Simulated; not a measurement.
Here is the system:

```yaml
crystal:
  lattice:
    - [-2.78906, 2.78906, 2.83758]
    - [2.78906, -2.78906, 2.83758]
    - [2.88610, 2.88610, -2.83758]
  atoms:
    - { symbol: Rb, position: [0.00000, 0.00000, 0.00000] }
```

No spin polarisation.

Method: plane-wave PAW DFT at the PBE level (unnamed code 420 eV), scalar-relativistic without spin-orbit coupling. Settings: 16×16×16 k-points, 0.1 eV Fermi–Dirac smearing.

**Question.** Estimate the band gap.

**Answer.** Zero.

**Question.** What is the computed space group?

**Answer.** Fmmm (No. 69).

**Question.** What is the computed stress (xx, yy, zz, yz, xz, xy; compression positive)?

**Answer.** (0.0, 0.0, 0.0, 0.0, 0.0, -0.1) GPa.

The cells carry an imposed strain or load. Whether these cells are dynamically stable was not tested. The cell was made from Rb in the bcc (W type) structure (space group Im-3m, No. 229) by this change: tensor shear ε_xy = +1.71 %.
